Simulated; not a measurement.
Consider a 16-atom cell of (Li,Ag)Br started in the rock salt structure, site fractions Li 0.625, Ag 0.375, short-range order -0.07 among the nearest mixed sites of the first mixed sublattice (0 is random, a negative value favours unlike neighbours), space group R-3m at the end, an ordered arrangement that its symmetry holds. Its start:

```yaml
crystal:
  lattice:
    - [0.00019, 5.63804, 5.63804]
    - [5.63804, 0.00019, 5.63804]
    - [5.63804, 5.63804, 0.00019]
  atoms:
    - { symbol: Ag, position: [0.00000, 0.00000, 0.00000] }
    - { symbol: Li, position: [0.00000, 0.00000, 0.50000] }
    - { symbol: Li, position: [0.00000, 0.50000, 0.00000] }
    - { symbol: Ag, position: [0.00000, 0.50000, 0.50000] }
    - { symbol: Li, position: [0.50000, 0.00000, 0.00000] }
    - { symbol: Li, position: [0.50000, 0.00000, 0.50000] }
    - { symbol: Ag, position: [0.50000, 0.50000, 0.00000] }
    - { symbol: Li, position: [0.50000, 0.50000, 0.50000] }
    - { symbol: Br, position: [0.25000, 0.23985, 0.25000] }
    - { symbol: Br, position: [0.26015, 0.25000, 0.75000] }
    - { symbol: Br, position: [0.25508, 0.75508, 0.25508] }
    - { symbol: Br, position: [0.25000, 0.75000, 0.73985] }
    - { symbol: Br, position: [0.75000, 0.25000, 0.26015] }
    - { symbol: Br, position: [0.74492, 0.24492, 0.74492] }
    - { symbol: Br, position: [0.73985, 0.75000, 0.25000] }
    - { symbol: Br, position: [0.75000, 0.76015, 0.75000] }
```

These are PBE (plane waves to 420 eV, PAW) values and carry that method's errors. Spin–orbit coupling is left out; PBE gaps are too small against experiment. Its k-point mesh 4×4×4, Fermi–Dirac width 0.01 eV.

Q: Predict the alloy's volume, bond lengths and gap.

A: The volume per atom is 22.83 Å³ and the Br–Li bonds (within 1.22 times the sum of covalent radii) is 2.802 Å on average, from 2.777 to 2.838 (30). The Ag–Br bonds (within 1.22 times the sum of covalent radii) is 2.897 Å on average, from 2.896 to 2.898 (18) and the PBE gap over the mesh and listed points off it is 2.38 eV.
